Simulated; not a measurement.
AlN (model structure, started from the GeS type, Fm-3m, No. 225, 8 atoms in the cell; like a known high-pressure phase) was calculated with PBEsol (plane waves, PAW).

Numerical settings: plane-wave cutoff 520 eV, 8×20×16 k mesh (along the axes of the cell as run), Fermi–Dirac smearing 0.05 eV, scalar-relativistic PAW data made under PBE.

Cell (relaxed at this level):

```cif
data_Al4N4
_chemical_formula_sum 'Al4 N4'
_space_group_name_H-M_alt 'Fm-3m'
_space_group_IT_number 225
_space_group_name_Hall '-F 4 2 3'
_cell_length_a 4.04527
_cell_length_b 4.04527
_cell_length_c 4.04527
_cell_angle_alpha 90.000
_cell_angle_beta 90.000
_cell_angle_gamma 90.000
loop_
_atom_site_label
_atom_site_type_symbol
_atom_site_symmetry_multiplicity
_atom_site_Wyckoff_symbol
_atom_site_fract_x
_atom_site_fract_y
_atom_site_fract_z
_atom_site_occupancy
Al1 Al 4 a 0.00000 0.00000 0.00000 1
N1 N 4 b 0.50000 0.50000 0.50000 1
```

Q: Predict the band gap.

A: 
- band gap = 4.55 eV (direct)

The computed numbers hold no vibrational or temperature effects.

A model structure was made by putting elements into a prototype or built by hand; it is no filed structure, need not be a known phase, and can be a saddle point held by its symmetry.
